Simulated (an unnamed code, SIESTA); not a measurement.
Code comparison for NbAu₂ (P1, 3 atoms in the cell)

Relaxation of cell and atoms.

```yaml
crystal:
  lattice:
    - [4.67647, 0.00000, 0.00000]
    - [-2.33824, 4.04994, 0.00000]
    - [0.00000, 0.00000, 2.74310]
  atoms:
    - { symbol: Nb, position: [0.00929, 0.01657, 0.99113] }
    - { symbol: Au, position: [0.66379, 0.32103, 0.49230] }
    - { symbol: Au, position: [0.32692, 0.66241, 0.51656] }
```

Shared settings, as the unnamed code writes them: kpoints.mp_grid.grid = 5 5 7; scf.occupations.method = fermi_dirac; scf.occupations.width = 0.136 eV. Potentials and cutoffs stand in the table.

| code | model | final volume (Å³/atom) | cutoff |
|---|---|---|---|
| SIESTA | GGA PBEsol, numerical atomic orbitals DZP, PseudoDojo PBEsol standard norm-conserving potentials (rewritten from UPF to PSML) | 16.72 | grid 400 Ry |
| unnamed code | PBEsol, PAW files made with PBE | 16.81 | default |

On the unnamed code's run: spin-orbit coupling is off. Spin polarisation is off.

The spread over the programs that give each value: final volume within 0.09 Å³/atom.

SIESTA uses small atom-centred bases, whose incompleteness enters pressures, forces and empty levels differently from a plane-wave cutoff. The programs treat the finite-basis stress differently while the cell relaxes: the unnamed code adds an estimate of it.

The starting cell comes from a database of computed structures (which also holds hypothetical and non-ambient phases and stackings), without a prior relaxation at this level. Its atoms were displaced at random from the sites of space group no. 191.

Keys are those of the unnamed code.
